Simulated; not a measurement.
Abridged output:

```
Relaxation: its limit of steps is 50 (relax.max_steps)
Pseudopotential: Cs, paw, valence charge 9
Pseudopotential: Sn, paw, valence charge 14
Pseudopotential: I, paw, valence charge 17
Crystal: 5 atoms, lattice volume = 246.603 Å³
Basis set: ecut = 420 eV, 4833 PW (Γ), exchange–correlation on 90×90×90 points (8 copies of the dense FFT grid, shifted against one another)
Bands: 45, of which v1, the nominal top of the filled ones, is band 37 counted from 1 (36 counted from 0)
Symmetry: 8 space group operations
k-points: 52 of 216
Functional: x = pbe(κ = 0.804, μ = 0.2195149727645171), c = pbe(β = 0.06672455060314922)
SCF iter   1: F=—  HF=-34238.479579 eV  |F-HF|=—  |Δ(HF+E_count)|=         —  Δρ=5.00e-4  dr2=6.51e-4  ethr=1.77e-3  ⟨swp⟩=9.9  Hψ=11284  notcnv=0  defer=23
SCF iter   2: F=—  HF=-34238.479003 eV  |F-HF|=—  |Δ(HF+E_count)|=   5.76e-4  Δρ=4.22e-4  dr2=4.71e-4  ethr=8.80e-7  ⟨swp⟩=3.0  Hψ=5793  notcnv=0  defer=59
SCF 1 converged in 9 iterations: F = -34238.479330 eV  dr2 = 6.52e-12
relax step   1: F+E_penalty+E_count = -34238.47932990 eV  Δ(F+E_penalty+E_count) = +0.000e0 eV  max|allowed force component| = 1.549e-28 eV/Å  Δτ_max = 0.0000 Å  (9 SCF iters, accepted)
SCF converged after 9 iterations
Free energy (F): -34238.479330 eV
Internal energy: -34238.479208 eV  (E = F + TS)
E sigma→0 (E₀):  -34238.479269 eV
Entropy (-TS):   -0.000122 eV (-0.024 meV/atom)
Fermi energy:    5.036767 eV
--- Forces (eV/Å), atoms counted from 1 ---
  atom   1  Cs     0.00000000     0.00000000     0.00000000
  atom   2  Sn     0.00000000     0.00000000    -0.00000000
  atom   3  I     -0.00000000    -0.00000000    -0.00000000
  atom   4  I     -0.00000000    -0.00000000     0.00000000
  atom   5  I     -0.00000000    -0.00000000    -0.00000000
--- Stress (GPa, compression-positive) ---
        0.112140      -0.116438       0.000000
       -0.116438       0.112140       0.000000
        0.000000       0.000000       0.109057
  P = ⅓ Tr σ = 0.1111 GPa (1.111 kbar)
--- Relaxed structure (1 steps of the walk, 1 accepted, 0 SCFs on fresh bases) ---
  atoms:
    - { symbol: Cs, position: [0.0, 0.0, 0.0] }
    - { symbol: Sn, position: [0.4999999999999999, 0.4999999999999999, 0.5] }
    - { symbol: I, position: [0.49999999999999994, -8.673617379884035e-19, 0.5] }
    - { symbol: I, position: [-8.673617379884035e-19, 0.49999999999999994, 0.5] }
    - { symbol: I, position: [0.4999999999999999, 0.4999999999999999, 0.0] }
```

What was computed, and what are the main results?

CsSnI3, 5 atoms in the cell, with PBE (PAW, no spin-orbit coupling). The last SCF converged to F = -34238.479330 eV, or -6847.6959 eV per atom, at a pressure of 0.11 GPa. The total energy compares only with runs of the same code, potentials and settings.

Spin-orbit coupling, missing from the scalar runs, can matter with I. The cells carry an imposed strain or load. Whether these cells are dynamically stable was not tested. The cell was made from CsSnI$_{3}$ in the cubic perovskite structure (space group Pm-3m, No. 221) by this change: tensor shear ε_xy = +1.33 %. Many cubic perovskites are stable only at high temperature; tilts and polar distortions were not tested.

Keys are those of the program.
